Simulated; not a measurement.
## Ga2Cu, element substitutions

Start from Ga2Cu (space group P4/mmm, No. 123; a = 2.803 Å, c = 5.743 Å).

Each row replaces one element on all its sites; cell and atoms are relaxed.

Method: DFT with PBEsol, PAW potentials and a 420 eV plane-wave cutoff, scalar-relativistic without spin-orbit coupling.

```tsv
change	c/a ratio	shortest interatomic distance
base	2.049	2.485 Å
Cu → As	1.488	2.518 Å
Cu → Ag	2.083	2.484 Å
Cu → Mn	2.235	2.528 Å
```

Other magnetic orders, which the real material may have, were not ruled out. Whether these cells are dynamically stable was not tested. As relaxed here, Ga2As, Ga2Ag and MnGa2 are hypothetical phases, not in the database extracts checked. MnGa2 was run spin-polarised and is ferromagnetic here, with about 2.0 μB per cell; the other runs are not spin-polarised. An odd electron count without spin: Ga2As, Ga2Cu and Ga2Ag. Ga2As changed shape or symmetry markedly on relaxing and may have left the parent's structure type.
